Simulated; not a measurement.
Related cells compared by their work function (top / bottom face where they differ).

Cell A: a slab of Co (hcp, P6₃/mmc) cut along (0001), 21 atoms, hexagonal cell of 4.99 Å (21.5 Å²), symmetry P3m1 within 0.02 Å, 9.5 Å thick under 16 Å of vacuum, in-plane vectors held at the crystal's; planes from bottom to top: Co4 × 5 | F; added, foreign or displaced atoms, above the top plane: F bound to 3 Co at 2.07 Å; spin state with PBE: parallel moments, net moment 33.6 μB a cell, k-point mesh 11×11×1.
```
CELL_PARAMETERS angstrom
      4.98667     0.00000     0.00000
      2.49334     4.31858     0.00000
      0.00000     0.00000    25.11021
ATOMIC_POSITIONS crystal
  Co 0.00008 0.00008 0.31895
  Co 0.49985 0.00008 0.31895
  Co 0.00008 0.49985 0.31895
  Co 0.50000 0.50000 0.31896
  Co 0.83329 0.33335 0.39709
  Co 0.33335 0.33335 0.39709
  Co 0.83333 0.83333 0.39714
  Co 0.33335 0.83329 0.39709
  Co 0.99974 0.99974 0.47820
  Co 0.50052 0.99974 0.47820
  Co 0.99974 0.50052 0.47820
  Co 0.50000 0.50000 0.47818
  Co 0.83521 0.33239 0.55879
  Co 0.33239 0.33239 0.55879
  Co 0.83333 0.83333 0.55861
  Co 0.33239 0.83521 0.55879
  Co 0.99729 0.99729 0.63866
  Co 0.50542 0.99729 0.63866
  Co 0.99729 0.50542 0.63866
  Co 0.50000 0.50000 0.63430
  F  0.16667 0.16667 0.69718
```

Cell B: a slab of Co (hcp, P6₃/mmc) cut along (0001), 6 atoms, hexagonal cell of 2.49 Å (5.4 Å²), symmetry P3m1 within 0.02 Å, 9.5 Å thick under 16 Å of vacuum, in-plane vectors held at the crystal's; planes from bottom to top: Co × 5 | F; added, foreign or displaced atoms, above the top plane: F bound to 3 Co at 1.99 Å; spin state with PBE: parallel moments, net moment 8.9 μB a cell, k-point mesh 21×21×1.
```
Co5F
1.0
    2.49334     0.00000     0.00000
    1.24667     2.15929     0.00000
    0.00000     0.00000    25.11021
Co F
5 1
Direct
  0.00000   0.00000   0.31691
  0.66667   0.66667   0.39490
  0.00000   0.00000   0.47641
  0.66667   0.66667   0.55585
  0.00000   0.00000   0.63850
  0.33333   0.33333   0.69334
```

Plane-wave PAW calculations with the program, its default PAW set, cutoff 420 eV. The structures are at rest with PBE, within the held lattices. Neutral cells; Fermi-Dirac smearing of at most 0.10 eV in the solids, energies taken to zero width. Larger cells are relaxed from a start prepared with the learned potential CHGNet till forces fall under 0.03 eV/Å, which some starts already meet. Cells are local rest points, mostly with their start's symmetry. The d electrons get no Hubbard U. Spin states are those reached from the starting moments, not proven ground states. No correction for cell size. A dispersion term ran beside these levels; it doesn't touch the electrons. Vacuum level less Fermi level; the slabs are metallic.

Task: What does PBE give for the work function (top / bottom face where they differ) of each cell (eV)?

Result: 
```tsv
cell	PBE
A	5.49 / 4.97
B	7.42 / 4.96
```

With PBE the top face's value of B exceeds that of A by 1.93 eV.
